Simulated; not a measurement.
# ScSi (0 1 0) on silicon (1 1 0) (film strained to the substrate, faces as cut)

A periodic stack without vacuum, ScSi (0 1 0) on silicon (1 1 0) (film strained to the substrate, faces as cut): substrate slab Si32, film Sc12Si12, surface cells [[0, -1], [2, -1]] and [[1, 0], [1, 3]], film strained by -3.2 and -0.6 %, faces Si/Si and Sc/Sc as cut (like faces can put a slab off its formula).

The start was prepared with a machine-learned potential, and the result is one local minimum, with the in-plane cell held and forces under 0.04 eV/Å; the film can end far from its bulk form.

The numbers are results of PBE (plane waves to 420 eV, PAW), not measurements. Spin–orbit coupling is left out; the runs are not spin-polarised; PBE gaps are too small against experiment. Its k-point mesh 7×3×1, Fermi–Dirac width 0.05 eV.

- interface area = 42.3 Å²
- period = 25.94 Å
- gaps between the outermost planes at the two interfaces = 1.84 and 2.12 Å
- Sc–Si contacts across the interfaces within 1.22 times the sum of covalent radii = 16, mean 2.89 Å
- estimate of the barrier = withheld, since the Fermi level falls at or inside a band of the host, which a slab this thin can't settle

```yaml
crystal:
  lattice:
    - [3.86781, -0.00015, -0.02370]
    - [3.86724, 10.93842, -0.20882]
    - [1.12881, 4.11561, 25.86503]
  atoms:
    - { symbol: Si, position: [0.53213, 0.17464, 0.12104] }
    - { symbol: Si, position: [0.04637, 0.67349, 0.11569] }
    - { symbol: Si, position: [0.91638, 0.30000, 0.12160] }
    - { symbol: Si, position: [0.40395, 0.80194, 0.11478] }
    - { symbol: Si, position: [0.13472, 0.96444, 0.04586] }
    - { symbol: Si, position: [0.93036, 0.42756, 0.04298] }
    - { symbol: Si, position: [0.50330, 0.09885, 0.04265] }
    - { symbol: Si, position: [0.29997, 0.55957, 0.04624] }
    - { symbol: Si, position: [0.55356, 0.12292, 0.26679] }
    - { symbol: Si, position: [0.04813, 0.62635, 0.26884] }
    - { symbol: Si, position: [0.92650, 0.24815, 0.26785] }
    - { symbol: Si, position: [0.42516, 0.75143, 0.26721] }
    - { symbol: Si, position: [0.31203, 0.89653, 0.19131] }
    - { symbol: Si, position: [0.77697, 0.40327, 0.19465] }
    - { symbol: Si, position: [0.68787, 0.02051, 0.19299] }
    - { symbol: Si, position: [0.15187, 0.52896, 0.19333] }
    - { symbol: Si, position: [0.55343, 0.08514, 0.41499] }
    - { symbol: Si, position: [0.07362, 0.56384, 0.41975] }
    - { symbol: Si, position: [0.92910, 0.20857, 0.41912] }
    - { symbol: Si, position: [0.44911, 0.68973, 0.41372] }
    - { symbol: Si, position: [0.30546, 0.85002, 0.34203] }
    - { symbol: Si, position: [0.80878, 0.34948, 0.34218] }
    - { symbol: Si, position: [0.67849, 0.97694, 0.34245] }
    - { symbol: Si, position: [0.18560, 0.47260, 0.34269] }
    - { symbol: Si, position: [0.60621, 0.99572, 0.56328] }
    - { symbol: Si, position: [0.03977, 0.56009, 0.57061] }
    - { symbol: Si, position: [0.97666, 0.12433, 0.56679] }
    - { symbol: Si, position: [0.40047, 0.70080, 0.56490] }
    - { symbol: Si, position: [0.31702, 0.80530, 0.48138] }
    - { symbol: Si, position: [0.81979, 0.29785, 0.49864] }
    - { symbol: Si, position: [0.69651, 0.92525, 0.48367] }
    - { symbol: Si, position: [0.18932, 0.42755, 0.50175] }
    - { symbol: Sc, position: [0.69330, 0.35928, 0.76027] }
    - { symbol: Sc, position: [0.35901, 0.69261, 0.76318] }
    - { symbol: Sc, position: [0.02842, 0.02350, 0.76369] }
    - { symbol: Sc, position: [0.37638, 0.16147, 0.84754] }
    - { symbol: Sc, position: [0.02805, 0.49680, 0.84613] }
    - { symbol: Sc, position: [0.70321, 0.82737, 0.84985] }
    - { symbol: Si, position: [0.70386, 0.32235, 0.86791] }
    - { symbol: Si, position: [0.36347, 0.65467, 0.87177] }
    - { symbol: Si, position: [0.04658, 0.98588, 0.87243] }
    - { symbol: Si, position: [0.36037, 0.19757, 0.74086] }
    - { symbol: Si, position: [0.02309, 0.53456, 0.73815] }
    - { symbol: Si, position: [0.69158, 0.86573, 0.74089] }
    - { symbol: Sc, position: [0.21068, 0.29219, 0.95808] }
    - { symbol: Sc, position: [0.85403, 0.61617, 0.96099] }
    - { symbol: Sc, position: [0.57005, 0.96434, 0.96100] }
    - { symbol: Sc, position: [0.85245, 0.22643, 0.65564] }
    - { symbol: Sc, position: [0.51387, 0.56523, 0.65409] }
    - { symbol: Sc, position: [0.18252, 0.89964, 0.64153] }
    - { symbol: Si, position: [0.18822, 0.38581, 0.67507] }
    - { symbol: Si, position: [0.84823, 0.72443, 0.67947] }
    - { symbol: Si, position: [0.52105, 0.05184, 0.68006] }
    - { symbol: Si, position: [0.88507, 0.13904, 0.92998] }
    - { symbol: Si, position: [0.53190, 0.46390, 0.92947] }
    - { symbol: Si, position: [0.20969, 0.79903, 0.93424] }
```
